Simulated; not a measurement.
Start from ZrN in the rock salt structure (space group Fm-3m, No. 225; a = 4.595 Å). Axes: x, y, z lie along the cube axes.

Calculations: unnamed code, PBE, PAW, cutoff 420 eV, no spin-orbit coupling.

Free-standing slabs (2 atom(s) a layer) normal to the z axis with 15 Å of vacuum; in-plane cell held at bulk.

One change was made to it. Results:

The excess energy per area of both faces (slab less bulk energy over the cell's area: twice a surface energy) is 2.7 J/m² (uncertain by up to 0.09 J/m²); the shortest interatomic distance shrinks by 0.136 Å, from 2.297 Å to 2.161 Å.

Q: Which change produced these results?
A) 4 layers
B) 3 layers
C) 6 layers

A: B, 3 layers. For comparison, the shortest interatomic distance in the other runs: 4 layers gives 2.143 Å; 6 layers gives 2.142 Å.

The excess energy carries the mismatch between the slab's and the bulk's meshes. Relaxations started from symmetric cells, and stability against distortions was not tested. The final runs are not spin-polarised. An odd electron count without spin: ZrN.
